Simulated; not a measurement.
Take Zn in the hcp (Mg type) structure (space group P6_3/mmc, No. 194; a = 2.636 Å, c = 4.657 Å) as the base.

Computed with PBEsol, spin-orbit coupling left out.

One change was made to it. Results:

The band gap stays zero; the lattice parameter a falls by 0.0303 Å (2.636 Å → 2.605 Å).

Problem. Which of these changes matches the shifts?
(A) pressure 1.5 GPa
(B) pressure 0.7 GPa
(C) pressure 5 GPa

Solution. C, pressure 5 GPa. For comparison, the lattice parameter a in the other runs: pressure 0.7 GPa gives 2.631 Å; pressure 1.5 GPa gives 2.626 Å.

Load acts through the strain it causes; cell and atoms are relaxed under it. No phonon test of stability was made. Competing high-pressure phases were not computed.
